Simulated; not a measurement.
Ru (model structure, started from the fcc type, Fm-3m, No. 225, 1 atom in the cell): properties by level of theory

```json
[
 {"level (code)": "LDA", "lattice parameter a (Å)": "3.746", "cohesive energy (eV/atom)": "8.66"},
 {"level (code)": "PBE", "lattice parameter a (Å)": "3.811", "cohesive energy (eV/atom)": "6.64"},
 {"level (code)": "r²SCAN+rVV10", "lattice parameter a (Å)": "3.775", "cohesive energy (eV/atom)": "6.57"}
]
```

The program's density-functional and Hartree–Fock values are scalar-relativistic unless marked +SOC, with PAW data made under PBE.

Free atoms are spin-polarised, in the lowest state found; at levels without +SOC their spin–orbit coupling is left out.

The computed numbers hold no vibrational or temperature effects.

A model structure was made by putting elements into a prototype or built by hand; it is no filed structure, need not be a known phase, and can be a saddle point held by its symmetry.

The program is an electronic-structure code.
